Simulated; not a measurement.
PtS₂ under a change: Pt → C

The parent structure is PtS2 in the CdI2 type structure (space group P-3m1, No. 164; a = 3.552 Å, c = 5.127 Å).

Now apply this change: C takes the place of Pt on all its sites; the structure is relaxed again.

All numbers come from r2SCAN+rVV10, scalar-relativistic without spin-orbit coupling. Γ-centred 18×18×8 mesh, Fermi–Dirac width 0.05 eV, for the changed cell.

- Volume per atom: 14.25 Å³ (base 18.68 Å³)
- Lattice parameter a: 2.907 Å (base 3.552 Å)
- C/a ratio: 2.009 (base 1.443)
- Space group: P-3m1 (No. 164) (base P-3m1 (No. 164))
- Shortest interatomic distance: 2.089 Å (base 2.389 Å)
- Band gap: zero (base 0.80 eV)

With Pt present, leaving out spin-orbit coupling can shift gaps and masses markedly. The product, CS₂ with six-coordinate carbon, is hypothetical: it was relaxed from the parent's structure and symmetry, and its stability was not tested. Real carbon disulfide consists of linear S=C=S molecules.
